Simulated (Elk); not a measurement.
**Several settings converged on Ir (Fm-3m, 1 atom in the cell)**

```
CELL_PARAMETERS angstrom
      0.00000     1.91040     1.91040
      1.91040     0.00000     1.91040
      1.91040     1.91040     0.00000
ATOMIC_POSITIONS crystal
  Ir 0.00000 0.00000 0.00000
```

Base method: PBE, all-electron FP-LAPW, Elk's shipped species files, APW+lo basis with extra local orbitals in Elk.

Base settings: xctype = 20; rgkmax = 8; swidth = 0.00367493 Ha; ngridk = 15 15 15; gmaxvr = 14 1/bohr; nxlo = 2; lorbcnd = true; rmtscf = 0.86; lmaxi = 3; maxscl = 100.

**The k-point mesh at a smearing width of 0.3 eV**

In this ladder: swidth = 0.0110248 Ha.

Only quantities that move along the ladder and can be compared are tabulated.

| ngridk | free energy less the last step's (meV/atom) |
|---|---|
| 5 5 5 | 158.22 |
| 6 6 6 | 27.98 |
| 8 8 8 | 27.48 |
| 9 9 9 | -7.29 |
| 11 11 11 | 5.07 |
| 13 13 13 | 0.00 |
| 16 16 16 | -0.03 |
| 20 20 20 | 0.11 |
| 35 35 35 | 0.00 |

Coarsest ngridk that holds the free energy within 1 meV/atom of the last step, with all finer ones: 13 13 13; the step before is off by 5.1 meV/atom.

Two neighbours can agree and both be off: 6 6 6 and 8 8 8 differ by 0.50 meV/atom in the free energy, yet lie about 27 meV/atom from the last step.

**The width of Gaussian smearing**

In this ladder: ngridk = 24 24 24; stype = 0.

Narrow widths need finer meshes than wide ones, so the last steps can hold mesh noise.

Only quantities that move along the ladder and can be compared are tabulated; pressure and forces are left out, as mesh noise rules them at narrow widths.

| swidth | total energy (no entropy term) less the last step's (meV/atom) |
|---|---|
| 0.0367493 Ha | 245.69 |
| 0.0183747 Ha | 57.94 |
| 0.0110248 Ha | 19.42 |
| 0.00734986 Ha | 8.23 |
| 0.00367493 Ha | 1.40 |
| 0.00183747 Ha | 0.00 |

Widest swidth that holds the total energy (no entropy term) within 5 meV/atom of the last step, with all finer ones: 0.00367493 Ha; the step before is off by 8.2 meV/atom.

On the base run: the starting cell has typed, rounded lattice constants, without a prior relaxation at this level. Its lattice was rescaled by up to half a per cent. Spin polarisation is off. Values depend on the basis (sphere radii, cutoffs, local orbitals), which need not be converged.

Left out of this page: 2 runs of the series outside the window shown, repeating another row's setting, or not comparable.
